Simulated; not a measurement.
The slab is alpha-Al2O3(0001), fully hydroxylated, (sqrt3 x sqrt3)R30 cell, 3 oxygen layers, lowest OH layer fixed; cell 8.3 x 8.3 Å at 120°; about 4 Å thick over the host's atoms, 18 atoms held. The numbers are results of PBE-D3(BJ) (plane waves to 420 eV, PAW), not measurements. Sampling: 1x1x1 k points. The slab states were run without spin polarisation. A thicker slab, a larger cell or a denser mesh can move such energies by a tenth of an eV or more. No zero-point or entropy terms are included. Each state was relaxed from one prepared geometry.

One H2O a cell is brought to the surface left by an earlier step (Si2Cl6 exchanges a ligand with a surface O-H group and HCl forms), after HCl has left. Relaxed result near the molecule:

```
atom     x (Å)  y (Å)   z (Å)
------  ------  -----  ------
O(1)    -1.732  2.853   6.183
O(3)    -3.937  4.240   6.456
O(6)    -1.629  5.447   6.107
O(7)    -4.035  1.287   6.134
O(8)    -6.472  2.808   6.171
H(48)   -6.410  5.394   7.118
H(49)   -0.752  2.846   6.213
H(52)    1.214  4.334   7.023
H(53)   -1.403  0.335   7.113
H(54)   -1.516  5.101   7.004
H(55)   -4.578  2.094   6.131
H(56)   -6.767  2.879   7.088
Si(a0)  -3.861  4.040   8.048
Si(a1)  -1.914  3.768   9.360
Cl(a2)  -0.474  5.249   9.062
Cl(a3)  -2.503  3.934  11.322
Cl(a4)  -0.935  1.972   9.190
Cl(a5)  -4.845  2.388   8.864
Cl(a7)  -4.825  5.607   9.029
O(b0)   -6.983  3.859  11.238
H(b1)   -6.137  4.188  10.891
H(b2)   -6.778  2.958  11.531
```

Q: What is the adsorption energy against the free H2O and the slab before, and how much of it is dispersion?

A: -0.19 eV (negative: bound); the D3 term gives -0.13 eV of it. Its closest contacts to the rest of the cell: H(b1)...Cl(a7) 2.68 Å, H(b1)...Cl(a5) 3.00 Å, H(b2)...Cl(a2) 3.20 Å.
